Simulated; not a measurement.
The parent structure is BaHCl (space group P4/nmm, No. 129; a = 4.4182 Å, c = 7.2675 Å).

Method: PBE (plane waves to 420 eV, PAW, no spin-orbit coupling).

Base values:

Electron mass: 0.84 mₑ along k, 0.50 mₑ across (at Z)
Band gap: 3.46 eV

Perturbation: a negative pressure, −1 GPa.

### Question
Estimate the effect on the electron mass and band gap.

### Answer
The electron mass becomes 0.87 mₑ along k, 0.51 mₑ across (at Z) (base: 0.84 mₑ along k, 0.50 mₑ across (at Z)); the band gap grows by 0.10 eV, from 3.46 eV to 3.56 eV.

Load acts through the strain it causes; cell and atoms are relaxed under it. Masses are band curvatures over ±0.01 Å⁻¹ around the edge. Along k means along the line from Γ to the band edge. Stability against distortions was not tested.

The program is a code for electronic structure.
